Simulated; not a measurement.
**MgSe, response to strain**

The parent structure is MgSe in the rock salt structure (space group Fm-3m, No. 225).

```xyz
2
Lattice="0.0000 2.7366 2.7366 2.7366 0.0000 2.7366 2.7366 2.7366 0.0000" Properties=species:S:1:pos:R:3 pbc="T T T"
Se     0.0000     0.0000     0.0000
Mg     2.7366     2.7366     2.7366
```

Cartesian axes are those of the cell as printed.

Strains are applied to the cell and any free atomic positions relax.

Level of theory: plane-wave PAW DFT at the r2SCAN level (unnamed code 500 eV), spin-orbit coupling left out, earlier PAW set.

Candidates:
(a) strain tensor (xx, yy, zz, yz, xz, xy) = (+1.26, −0.30, −1.86, +0.92, +0.06, +0.34) %
(b) uniaxial strain ε_yy = +5.98 %
(c) isotropic strain +2.22 %

Before the change:

The band gap comes out as 2.48 eV.

Question: Order them by band gap, highest first.

Answer: (c) isotropic strain +2.22 % (2.37 eV), (a) strain tensor (xx, yy, zz, yz, xz, xy) = (+1.26, −0.30, −1.86, +0.92, +0.06, +0.34) % (2.34 eV), (b) uniaxial strain ε_yy = +5.98 % (2.16 eV)

No phonon test of stability was made.
